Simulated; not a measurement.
# Point defect Cl interstitial in TiAl (P4/mmm)

All values below come from PBE, PAW (plane waves to 420 eV). Set-up: 36-site cell; 4×4×5 shifted k-points; start: void with 4Al2Ti nearest; no Hubbard U; not converged in cell size; the relaxed cell has Pmm2 symmetry, with Cl off the centre of the void; relaxed from one start, so a lower configuration may exist.

Neighbours after relaxation, in Å: of the Cl atom: Al 2.19, Al 2.19, Ti 2.36, Ti 2.36.

The name describes the start; the neighbours show where the added atom ended.

```csv
charge,moment (μB),largest move off a lattice site (Å)
0,not spin-polarised,0.65
```
